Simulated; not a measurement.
# Ge2Sb2Te5: isotropic strain −3.09 %

The parent structure is Ge2Sb2Te5 in the Petrov stacking (Te–Sb–Te–Ge–Te–Te–Ge–Te–Sb, with the Ge layers nearest the van der Waals gap; space group P-3m1, No. 164; a = 4.213 Å, c = 17.689 Å). This is one of several proposed layer orders, and others can differ in bond lengths and band gap.

Now apply this change: an isotropic linear strain of −3.09 %, atoms relaxed at fixed cell.

Method: DFT with r2SCAN+rVV10, PAW potentials and a 500 eV plane-wave cutoff, spin-orbit coupling left out. Settings: 13×13×3 k-points, 0.05 eV Fermi–Dirac smearing.

The volume per atom shrinks by 2.72 Å³, from 30.22 Å³ to 27.50 Å³ and the space group remains P-3m1 (No. 164). The shortest interatomic distance shrinks by 0.050 Å, from 2.808 Å to 2.758 Å and the pressure (mean of the normal stresses, compression positive) goes from zero to 4.2 GPa. The band gap is still zero.

With Sb and Te present, leaving out spin-orbit coupling can change the band edges. Stability against distortions was not tested. All final runs are without spin polarisation. A zero or small gap of Ge2Sb2Te5 can be the functional's error rather than a property of the material.
